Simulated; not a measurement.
The parent structure is ZrS$_{2}$ in the CdI2 type structure (space group P-3m1, No. 164; layered, stacked along the Cartesian z axis).

```xyz
3
Lattice="3.5781 0.0000 0.0000 -1.7890 3.0987 0.0000 0.0000 0.0000 5.5401" Properties=species:S:1:pos:R:3 pbc="T T T"
Zr     0.0000     0.0000     0.0000
S      0.0000     2.0658     1.4667
S      1.7890     1.0329     4.0735
```

Cartesian axes are those of the cell as printed.

Level of theory: PBEsol-D3(BJ)/PAW, no spin-orbit coupling.

Strains are applied to the cell and any free atomic positions relax; under biaxial strain the out-of-plane vector relaxes too.

One change was made to it. Results:

```csv
quantity,base,after
volume per atom,20.48 Å³,20.98 Å³
hole mass,"0.17 mₑ along c, 2.1 mₑ across (at Γ)","0.19 mₑ out of plane, 1.9 mₑ in plane (at Γ)"
```

Q: Which change produced these results?
A. biaxial strain +1.50 %, plane normal [001], relaxed out of plane
B. biaxial strain +0.50 %, plane normal [001], relaxed out of plane
C. biaxial strain +2.00 %, plane normal [001], relaxed out of plane
D. biaxial strain −2.50 %, plane normal [001], relaxed out of plane
E. biaxial strain +3.00 %, plane normal [001], relaxed out of plane

A: A, biaxial strain +1.50 %, plane normal [001], relaxed out of plane. For comparison, the hole mass in the other runs: biaxial strain −2.50 %, plane normal [001], relaxed out of plane gives 0.14 mₑ out of plane, 2.6 mₑ in plane (at Γ); biaxial strain +0.50 %, plane normal [001], relaxed out of plane gives 0.18 mₑ out of plane, 2.1 mₑ in plane (at Γ); biaxial strain +3.00 %, plane normal [001], relaxed out of plane gives 0.21 mₑ out of plane, 1.7 mₑ in plane (at Γ); biaxial strain +2.00 %, plane normal [001], relaxed out of plane gives 0.20 mₑ out of plane, 1.8 mₑ in plane (at Γ).

The levels and masses belong to the bands next to the band gap. Effective masses come from finite differences of ±0.01 Å⁻¹. Stability against distortions was not tested.
